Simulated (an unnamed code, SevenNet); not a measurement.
For HgSe (P3₂21, No. 154, 6 atoms in the cell; start mp-1018722; the cinnabar structure, which HgSe takes under pressure; at ambient pressure it is zinc blende), the machine-learned potential SevenNet-0 (trained on PBE and PBE+U data) gives:

```
Item                              Result
------------------------------  --------
equilibrium lattice constant a   4.419 Å
lattice parameter c             10.133 Å
```

### Question
What does PBEsol (plane waves, PAW; the unnamed code) give for the same quantities?

### Answer

- lattice constant a: 4.259 Å (decreases by 3.6 %)
- lattice parameter c: 9.673 Å (decreases by 4.5 %)

Changes are worked out from the printed values.

Unless a cell is named, each level is at its own relaxed cell (SevenNet-0 28.56, PBEsol 25.32 Å³/atom).

Levels without +SOC leave out spin–orbit coupling, which shifts energies and cells of such heavy elements.

Caveats: the SevenNet-0 relaxation could not lower the start's symmetry, so its cell can be a saddle point above a distorted one. The unnamed code's density-functional and Hartree–Fock values are scalar-relativistic unless marked +SOC, with PAW data made under PBE.

A start named mp-… is a Materials Project structure, which need not be a measured phase.
